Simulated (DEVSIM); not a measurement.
System: abrupt GaP n-p junction, at 300 K.

Layer 1 from the left is GaP, thickness (μm) 0.960, Nd (cm⁻³) 4.9e17, τn (s) 2.5e-6, τp (s) 2.5e-6. Layer 2 from the left is GaP, thickness (μm) 5.70, Na (cm⁻³) 1.9e14, τn (s) 2.5e-6, τp (s) 2.5e-6.

Left contact: ohmic. Right contact: ohmic. Voltage is applied to the left contact. Recombination: SRH at mid-gap, radiative. Mobility is constant in doping.

This is a model device: material constants are rounded textbook-type values typed into the input, and sizes, dopings and lifetimes were drawn at random. Values at 300 K.

GaP: gap (eV) 2.26, affinity (eV) 3.8, permittivity 11.1, Nc (cm⁻³) 1.8e19, Nv (cm⁻³) 1.9e19, μn (cm²/Vs) 250, μp (cm²/Vs) 150, B (cm³/s) 1e-13.

Simulated with DEVSIM: 1D drift-diffusion, Boltzmann statistics, complete ionisation; no tunnelling, impact ionisation, image-force lowering or self-heating.

Problem. What does the simulation give for the dark forward voltage at 100 A/cm², the dark forward voltage at 1 A/cm², the largest field in the device at zero bias, the potential step across the device at zero bias?

Solution. dark forward voltage at 100 A/cm² 1.957 V; dark forward voltage at 1 A/cm² 1.711 V; largest field in the device at zero bias 40000 V/cm; potential step across the device at zero bias 1.869 V.
